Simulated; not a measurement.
Response to strain in Ru

The reference is Ru in the hcp (Mg type) structure (space group P6_3/mmc, No. 194; relaxed with 0.1 eV smearing).

```
CELL_PARAMETERS angstrom
      2.72191     0.00000     0.00000
     -1.36096     2.35725     0.00000
      0.00000     0.00000     4.29398
ATOMIC_POSITIONS crystal
  Ru 0.66667 0.33333 0.75000
  Ru 0.33333 0.66667 0.25000
```

Cartesian axes are those of the cell as printed.

Strains are applied to the cell and any free atomic positions relax.

The values are results of PBE (PAW; 420 eV plane waves; scalar-relativistic without spin-orbit coupling), not measurements.

Notes on the quantities. energy relative to the base: free energy F; pressure: mean of the normal stresses, compression positive.

```json
[
 {"change": "base", "energy relative to the base": "0 meV/atom", "pressure": "0.0 GPa", "volume per atom": "13.78 Å³"},
 {"change": "uniaxial strain ε_xx = −3.00 %", "energy relative to the base": "?", "pressure": "10.3 GPa", "volume per atom": "13.36 Å³"},
 {"change": "uniaxial strain ε_xx = −2.50 %", "energy relative to the base": "+16 meV/atom", "pressure": "8.4 GPa", "volume per atom": "13.43 Å³"},
 {"change": "uniaxial strain ε_xx = −2.00 %", "energy relative to the base": "+10 meV/atom", "pressure": "6.6 GPa", "volume per atom": "13.50 Å³"},
 {"change": "uniaxial strain ε_xx = −1.50 %", "energy relative to the base": "+5.7 meV/atom", "pressure": "4.8 GPa", "volume per atom": "13.57 Å³"},
 {"change": "uniaxial strain ε_xx = −0.50 %", "energy relative to the base": "+0.6 meV/atom", "pressure": "1.6 GPa", "volume per atom": "13.71 Å³"},
 {"change": "uniaxial strain ε_xx = +0.50 %", "energy relative to the base": "+0.6 meV/atom", "pressure": "?", "volume per atom": "13.84 Å³"},
 {"change": "uniaxial strain ε_xx = +1.00 %", "energy relative to the base": "+2.3 meV/atom", "pressure": "-2.9 GPa", "volume per atom": "13.91 Å³"},
 {"change": "uniaxial strain ε_xx = +2.50 %", "energy relative to the base": "+14 meV/atom", "pressure": "-6.9 GPa", "volume per atom": "14.12 Å³"},
 {"change": "uniaxial strain ε_xx = +3.00 %", "energy relative to the base": "?", "pressure": "?", "volume per atom": "14.19 Å³"}
]
```

**Question.** Complete the table.

**Answer.** 
- uniaxial strain ε_xx = −3.00 %, energy relative to the base: +24 meV/atom
- uniaxial strain ε_xx = +0.50 %, pressure: -1.5 GPa
- uniaxial strain ε_xx = +3.00 %, energy relative to the base: +20 meV/atom
- uniaxial strain ε_xx = +3.00 %, pressure: -8.1 GPa

No phonon test of stability was made. The final runs are not spin-polarised.
